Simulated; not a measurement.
## What biaxial strain +2.27 %, plane normal [111], relaxed out of plane does to VN

The parent structure is VN in the rock salt structure (space group Fm-3m, No. 225; a = 4.116 Å; ferromagnetic; relaxed with 0.1 eV smearing). Axes: x, y, z lie along the cube axes.

Modification: tensile biaxial strain of 2.27 % in the plane normal to [111], as in epitaxy on a mismatched substrate; the out-of-plane cell vector and the atoms relax.

All numbers come from r2SCAN (PAW; 500 eV plane waves; no spin-orbit coupling). Settings: 24×24×24 k-points, 0.1 eV Fermi–Dirac smearing.

| quantity | base | changed | shift |
|---|---|---|---|
| energy relative to the base (free energy F) | 0 meV/atom | +8.0 meV/atom | +8.0 meV/atom |
| pressure (mean of the normal stresses, compression positive) | 0.0 GPa | -4.3 GPa | -4.3 GPa |
| band gap | zero | zero | – |
| magnetic state | ferromagnetic | ferromagnetic | – |
| out-of-plane strain | – | -1.87 % | – |
| ratio −ε⊥/ε∥ | – | 0.83 | – |
| mean in-plane stress (compression positive) | – | -6.5 GPa | – |

Other magnetic orders, which the real material may have, were not ruled out. Whether these cells are dynamically stable was not tested. Starting moments died away, wholly or in part, for the base; another magnetic solution may exist.
